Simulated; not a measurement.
A zigzag WSe2 nanoribbon, N = 5, bare edges, stretched and compressed along its axis from its relaxed period of 3.284 Å, atoms relaxed at each length.

These are PBE (plane waves to 420 eV, PAW) values and carry that method's errors. Mesh 1×1×20. Collinear spin, started with opposed moments, and moments remain. Isolated but for its images some 11 Å away. A hypothetical model, cut from the flat sheet. Symmetry and one short period hold its shape; lower forms weren't sought. Values not marked SOC lack spin–orbit coupling. Fermi–Dirac width 0.05 eV. The two edges differ, and the field of the images 11 Å away isn't corrected. Buckling under compression is shut out by symmetry and the short period. Energies are free energies at a Fermi–Dirac width of 0.05 eV, from the unstrained cell.

```json
[
 {"strain (%)": "-1.5", "energy (meV a period)": "+38", "axial force (nN)": "-2.52"},
 {"strain (%)": "0.0", "energy (meV a period)": "0", "axial force (nN)": "+0.01"},
 {"strain (%)": "+1.5", "energy (meV a period)": "…", "axial force (nN)": "…"},
 {"strain (%)": "+3.0", "energy (meV a period)": "…", "axial force (nN)": "…"}
]
```

**Question.** Complete the blanks.

**Answer.** 
- +1.5, energy (meV a period): +34
- +1.5, axial force (nN): +2.14
- +3.0, energy (meV a period): +103
- +3.0, axial force (nN): +2.54
